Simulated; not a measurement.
zinc blende InP, (111) cell, strained to GaP (held in plane at the lattice of GaP): strain -7.61 and -7.61 % in plane, +4.71 % along the normal after relaxing.

```xyz
6
Lattice="3.8935 0.0000 0.0000 -1.9468 3.3719 0.0000 0.0000 0.0000 10.8093" Properties=species:S:1:pos:R:3 pbc="T T T"
In     0.0000     0.0000     0.0799
P      0.0000     0.0000     2.6225
In     0.0000     2.2479     3.6830
P      0.0000     2.2479     6.2256
In     1.9468     1.1240     7.2861
P      1.9468     1.1240     9.8287
```

Values marked by level come from PBE (plane waves to 420 eV, PAW); r2SCAN (plane waves to 500 eV, PAW); PBE with spin-orbit coupling (plane waves to 420 eV, PAW); HSE06 (plane waves to 420 eV, PAW); HSE06 with spin-orbit coupling (plane waves to 420 eV, PAW). Geometries and values that name no level are of the first. Values not marked SOC have no spin–orbit coupling; PBE gaps are too small against experiment. Its k-point mesh 9×9×3, Fermi–Dirac width 0.01 eV. HSE06 ran on meshes of its own (6×6×2); its edges and gaps are taken over the mesh and over extra points off it, mostly where PBE has its edges.

All levels ran on one geometry.

```
level       mesh  gap (eV)  valence edge over the mean potential (eV)  conduction edge (eV)
---------  -----  --------  -----------------------------------------  --------------------
PBE        9×9×3      0.11                                       4.66                  4.76
r2SCAN     9×9×3      0.48                                       4.51                  4.98
HSE06      6×6×2      0.83                                       4.26                  5.09
PBE+SOC    9×9×3      0.08                                          –                     –
HSE06+SOC  6×6×2      0.79                                       4.30                  5.09
```
